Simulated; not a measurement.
PbS: pressure series

Base system: PbS in the rock salt structure (space group Fm-3m, No. 225; a = 6.009 Å).

Cell and atoms are relaxed at each pressure.

Level of theory: plane-wave PAW DFT at the PBE level (unnamed code 420 eV), without spin-orbit coupling.

| change | electron mass | band gap | density | width of the top valence band |
|---|---|---|---|---|
| base | 0.16 mₑ (at L) | 0.49 eV | 7.32 g/cm³ | 3.16 eV |
| pressure −2 GPa | 0.19 mₑ along k, 0.16 mₑ across (at L) | 0.62 eV | 7.03 g/cm³ | 2.87 eV |
| pressure −1 GPa | 0.17 mₑ along k, 0.16 mₑ across (at L) | 0.56 eV | 7.18 g/cm³ | 3.02 eV |
| pressure 0.9 GPa | 0.14 mₑ along k, 0.16 mₑ across (at L) | 0.44 eV | 7.44 g/cm³ | 3.28 eV |
| pressure 2.1 GPa | 0.12 mₑ along k, 0.16 mₑ across (at L) | 0.36 eV | 7.60 g/cm³ | 3.43 eV |
| pressure 4.5 GPa | 0.078 mₑ along k, 0.16 mₑ across (at L) | 0.22 eV | 7.88 g/cm³ | 3.72 eV |
| pressure 9 GPa | – | zero | 8.34 g/cm³ | – |

With Pb present, leaving out spin-orbit coupling can change the band edges. Load acts through the strain it causes; cell and atoms are relaxed under it. Effective masses come from finite differences of ±0.01 Å⁻¹. Along k means along the line from Γ to the band edge. Stability against distortions was not tested. Competing high-pressure phases were not computed. The final runs are not spin-polarised. Gaps under 0.05 eV, about the width of the smearing, are given as zero. A zero or small gap of PbS under pressure 4.5 GPa and PbS under pressure 9 GPa can be the functional's error rather than a property of the material.
